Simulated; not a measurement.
Base system: LiBr in the rock salt structure (space group Fm-3m, No. 225; a = 5.411 Å). Axes: x, y, z lie along the cube axes.

Calculations: PBEsol, without spin-orbit coupling.

For the base:

| Quantity | Result |
|---|---|
| Smallest direct gap | 4.99 eV |

The change: a free-standing slab of 4 layers (8 atoms, 2 a layer) is cut normal to the z axis, with 15 Å of vacuum and the in-plane cell held at bulk.

Task: Predict the new gap character.

Result: The gap character comes out as indirect, Γ–X (57 % along) → Γ.

Task: What does the calculation give for the smallest direct gap after the change?

Result: The smallest direct gap drops by 0.02 eV to 4.97 eV.

No phonon test of stability was made. Labels are those of the standard path for the cell's own space group.
